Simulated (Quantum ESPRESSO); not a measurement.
Input and output of a self-consistent single point for CdS (P6_3mc, 12 atoms in the cell) (Quantum ESPRESSO).

Method: PBE, GBRV 1.5 ultrasoft (PBE) pseudopotentials (plane waves; Quantum ESPRESSO).

```
CELL_PARAMETERS angstrom
      4.10860     0.00000     0.00000
     -2.05430     3.55815     0.00000
      0.00000     0.00000    20.16072
ATOMIC_POSITIONS crystal
  Cd 0.00000 0.00000 0.00000
  Cd 0.00000 0.00000 0.50000
  Cd 0.66667 0.33333 0.83325
  Cd 0.33333 0.66667 0.33325
  Cd 0.66667 0.33333 0.16650
  Cd 0.33333 0.66667 0.66650
  S  0.00000 0.00000 0.87460
  S  0.00000 0.00000 0.37460
  S  0.66667 0.33333 0.70785
  S  0.33333 0.66667 0.20785
  S  0.66667 0.33333 0.04150
  S  0.33333 0.66667 0.54150
```

Reference input (self-consistent single point, DFT, PBE, plane waves, GBRV 1.5 ultrasoft (PBE) pseudopotentials): ecutwfc = 40 Ry; ecutrho = 200 Ry; occupations = smearing; smearing = gaussian; degauss = 0.0147 Ry; potentials = {Cd: cd_pbe_v1.uspp.F.UPF, S: s_pbe_v1.4.uspp.F.UPF}; K_POINTS = automatic 4 4 1 0 0 0; conv_thr = 1e-10 Ry; mixing_beta = 0.7. This run's input differs from it in these lines:

```diff
@@ -12,4 +12,4 @@
    ntyp = 2
-   ecutwfc = 40
-   ecutrho = 200
+   ecutwfc = 28
+   ecutrho = 140
    occupations = 'smearing'
```

The program printed (abridged):

```
     Self-consistent Calculation

     iteration #  1     ecut=    28.00 Ry     beta= 0.70

     Threshold (ethr) on eigenvalues was too large:
     Diagonalizing with lowered threshold

     negative rho (up, down):  1.127E-01 0.000E+00

     total energy              =    -833.15320050 Ry
     estimated scf accuracy    <       0.66841156 Ry

     iteration #  2     ecut=    28.00 Ry     beta= 0.70

     negative rho (up, down):  1.165E-01 0.000E+00

     total energy              =    -833.38378138 Ry
     estimated scf accuracy    <       0.35958638 Ry

     iteration #  3     ecut=    28.00 Ry     beta= 0.70

     negative rho (up, down):  1.181E-01 0.000E+00

     total energy              =    -833.44980563 Ry
     estimated scf accuracy    <       0.00357002 Ry

   [... 8 blocks of this kind left out ...]

     iteration # 12     ecut=    28.00 Ry     beta= 0.70

     negative rho (up, down):  1.186E-01 0.000E+00

     total energy              =    -833.45198896 Ry
     estimated scf accuracy    <          1.1E-10 Ry

     iteration # 13     ecut=    28.00 Ry     beta= 0.70

     negative rho (up, down):  1.186E-01 0.000E+00
     End of self-consistent calculation

     the Fermi energy is     6.3684 ev

!    total energy              =    -833.45198896 Ry
     estimated scf accuracy    <          1.1E-11 Ry
     smearing contrib. (-TS)   =      -0.00000041 Ry
     internal energy E=F+TS    =    -833.45198855 Ry

     convergence has been achieved in  13 iterations

     negative rho (up, down):  1.186E-01 0.000E+00

     Forces acting on atoms (cartesian axes, Ry/au):

     atom    1 type  1   force =     0.00000000   -0.00000000   -0.00283858
     atom    2 type  1   force =    -0.00000000    0.00000000   -0.00283858
     atom    3 type  1   force =     0.00000000    0.00000000   -0.00242908
     atom    4 type  1   force =     0.00000000   -0.00000000   -0.00242908
     atom    5 type  1   force =     0.00000000    0.00000000   -0.00075297
   [... lines left out ...]
     Total force =     0.007712     Total SCF correction =     0.000012
   [... lines left out ...]

     negative rho (up, down):  1.186E-01 0.000E+00
          total   stress  (Ry/bohr**3)                   (kbar)     P=       39.44
   0.00028272  -0.00000000   0.00000000           41.59       -0.00        0.00
  -0.00000000   0.00028272   0.00000000           -0.00       41.59        0.00
   0.00000000   0.00000000   0.00023896            0.00        0.00       35.15

   JOB DONE.
```

The run converged in 13 iterations. Against the reference run the free energy rises by 27.6 meV/atom, the pressure goes from 3.74 to 3.94 GPa, the largest force moves little (0.073 to 0.077 eV/Å) and the gap on the mesh moves little (1.150 to 1.152 eV).

The starting cell was generated: these elements placed on a structure prototype, without a prior relaxation; it need not be a known phase or ordering of this composition. Its lattice was rescaled by a random factor within 2.5 % of one. At the lowered cutoff the pressure carries the error of an incomplete plane-wave basis.

Cost on one core of a shared machine: roughly 40 s.
